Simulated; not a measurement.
**SrTe: biaxial strain −2.50 %, plane normal [111], relaxed out of plane**

The parent structure is SrTe in the rock salt structure (space group Fm-3m, No. 225; a = 6.7190 Å). Axes: x, y, z lie along the cube axes.

Modification: biaxial strain −2.50 %, plane normal [111], relaxed out of plane (Cartesian); in-plane vectors clamped, the third vector and the atoms free.

Level of theory: PBE, PAW, 420 eV (no spin-orbit coupling). Settings: 9×9×9 k-points, 0.05 eV Fermi–Dirac smearing.

The volume per atom shrinks by 1.103 Å³, from 37.92 Å³ to 36.81 Å³ and the space group becomes R-3m (No. 166) (base: Fm-3m (No. 225)). The shortest interatomic distance drops by 0.0313 Å, from 3.360 Å to 3.328 Å and the energy increases by 8.5 meV/atom. The pressure (mean of the normal stresses, compression positive) grows by 0.99 GPa to 0.98 GPa and the band gap drops by 0.16 eV to 1.62 eV. The gap character is indirect, Γ → F and the smallest direct gap drops by 0.16 eV (2.50 eV → 2.34 eV). The electron mass changes from 1.3 mₑ along k, 0.26 mₑ across (at X) to 1.3 mₑ along k, 0.25 mₑ across (at X) and the valence-band top at Γ (three highest levels, from the VBM) goes from 0.00, 0.00, 0.00 eV to 0.00, 0.00, -0.23 eV. The valley order (the lowest conduction-band minima on the path, energy above the VBM, named in the base's zone) becomes X along [010] 1.62 eV; Γ 2.66 eV (base: X along ⟨100⟩ 1.78 eV; Γ 2.75 eV) and the out-of-plane strain comes out as +2.13 %. The ratio −ε⊥/ε∥ amounts to 0.85 and the mean in-plane stress (compression positive) amounts to +1.5 GPa.

Final structure (turned so that z lies along the plane normal):

```xyz
2
Lattice="4.6323 0.0000 0.0000 2.3161 4.0117 0.0000 2.3161 -1.3372 3.9620" Properties=species:S:1:pos:R:3 pbc="T T T"
Sr     0.0000     0.0000     0.0000
Te     2.3161     1.3372     1.9810
```

Cost of the whole job for the changed cell (relaxation, final SCF and bands): about 30 core-seconds (a rough figure).

Spin-orbit coupling, missing from the scalar runs, can matter with Te. Masses are band curvatures over ±0.01 Å⁻¹ around the edge. Along k means along the line from Γ to the band edge. No phonon test of stability was made. Labels are those of the standard path for the cell's own space group.
